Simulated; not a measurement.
A structure of (SrZrO3)8/(KTaO3)1 cubic perovskite (001) superlattice on SrZrO3 (SrZrO3 held in this type, which need not be the stable form; untilted, as the cell's symmetry holds it, where a distortion can lie lower) off equilibrium:

```xyz
45
Lattice="4.1721 0.0000 0.0000 0.0000 4.1721 0.0000 0.0000 0.0000 37.3105" Properties=species:S:1:pos:R:3 pbc="T T T"
Sr     0.0000     0.0000     0.0000
O      2.0860     2.0860     0.0000
Zr     2.0860     2.0860     2.0860
O      2.0860     0.0000     2.0860
O      0.0000     2.0860     2.0860
Sr     0.0000     0.0000     4.1721
O      2.0860     2.0860     4.1721
Zr     2.0860     2.0860     6.2581
O      2.0860     0.0000     6.2581
O      0.0000     2.0860     6.2581
Sr     0.0000     0.0000     8.3441
O      2.0860     2.0860     8.3441
Zr     2.0860     2.0860    10.4302
O      2.0860     0.0000    10.4302
O      0.0000     2.0860    10.4302
Sr     0.0000     0.0000    12.5162
O      2.0860     2.0860    12.5162
Zr     2.0860     2.0860    14.6022
O      2.0860     0.0000    14.6022
O      0.0000     2.0860    14.6022
Sr     0.0000     0.0000    16.6883
O      2.0860     2.0860    16.6883
Zr     2.0860     2.0860    18.7743
O      2.0860     0.0000    18.7743
O      0.0000     2.0860    18.7743
Sr     0.0000     0.0000    20.8604
O      2.0860     2.0860    20.8604
Zr     2.0860     2.0860    22.9464
O      2.0860     0.0000    22.9464
O      0.0000     2.0860    22.9464
Sr     0.0000     0.0000    25.0324
O      2.0860     2.0860    25.0324
Zr     2.0860     2.0860    27.1185
O      2.0860     0.0000    27.1185
O      0.0000     2.0860    27.1185
Sr     0.0000     0.0000    29.2045
O      2.0860     2.0860    29.2045
Zr     2.0860     2.0860    31.2905
O      2.0860     0.0000    31.2905
O      0.0000     2.0860    31.2905
K      0.0000     0.0000    33.3170
O      2.0860     2.0860    33.3170
Ta     2.0860     2.0860    35.2840
O      2.0860     0.0000    35.2840
O      0.0000     2.0860    35.2840
```

The numbers are results of PBE (plane waves to 420 eV, PAW), not measurements. No spin–orbit coupling; the runs are not spin-polarised. Its k-point mesh 9×9×1, Fermi–Dirac width 0.05 eV.

Problem. What forces act on the atoms (eV/Å, in the order given), and what is the pressure?

Solution. 
| atom | Fx | Fy | Fz |
|---|---|---|---|
| Sr1 | 0.000 | 0.000 | -0.158 |
| O2 | 0.000 | 0.000 | -0.432 |
| Zr3 | 0.000 | 0.000 | 0.702 |
| O4 | 0.000 | 0.000 | -0.158 |
| O5 | 0.000 | 0.000 | -0.158 |
| Sr6 | 0.000 | 0.000 | 0.219 |
| O7 | 0.000 | 0.000 | -0.473 |
| Zr8 | 0.000 | 0.000 | 0.543 |
| O9 | 0.000 | 0.000 | -0.166 |
| O10 | 0.000 | 0.000 | -0.166 |
| Sr11 | 0.000 | 0.000 | 0.232 |
| O12 | 0.000 | 0.000 | -0.442 |
| Zr13 | 0.000 | 0.000 | 0.542 |
| O14 | 0.000 | 0.000 | -0.167 |
| O15 | 0.000 | 0.000 | -0.167 |
| Sr16 | 0.000 | 0.000 | 0.233 |
| O17 | 0.000 | 0.000 | -0.440 |
| Zr18 | 0.000 | 0.000 | 0.542 |
| O19 | 0.000 | 0.000 | -0.167 |
| O20 | 0.000 | 0.000 | -0.167 |
| Sr21 | 0.000 | 0.000 | 0.233 |
| O22 | 0.000 | 0.000 | -0.440 |
| Zr23 | 0.000 | 0.000 | 0.542 |
| O24 | 0.000 | 0.000 | -0.167 |
| O25 | 0.000 | 0.000 | -0.167 |
| Sr26 | 0.000 | 0.000 | 0.233 |
| O27 | 0.000 | 0.000 | -0.440 |
| Zr28 | 0.000 | 0.000 | 0.542 |
| O29 | 0.000 | 0.000 | -0.167 |
| O30 | 0.000 | 0.000 | -0.167 |
| Sr31 | 0.000 | 0.000 | 0.236 |
| O32 | 0.000 | 0.000 | -0.433 |
| Zr33 | 0.000 | 0.000 | 0.532 |
| O34 | 0.000 | 0.000 | -0.172 |
| O35 | 0.000 | 0.000 | -0.172 |
| Sr36 | 0.000 | 0.000 | 0.341 |
| O37 | 0.000 | 0.000 | -0.312 |
| Zr38 | 0.000 | 0.000 | -1.739 |
| O39 | 0.000 | 0.000 | -0.376 |
| O40 | 0.000 | 0.000 | -0.376 |
| K41 | 0.000 | 0.000 | -0.820 |
| O42 | 0.000 | 0.000 | 4.698 |
| Ta43 | 0.000 | 0.000 | -3.952 |
| O44 | 0.000 | 0.000 | 1.398 |
| O45 | 0.000 | 0.000 | 1.398 |

Pressure: -0.63 GPa.
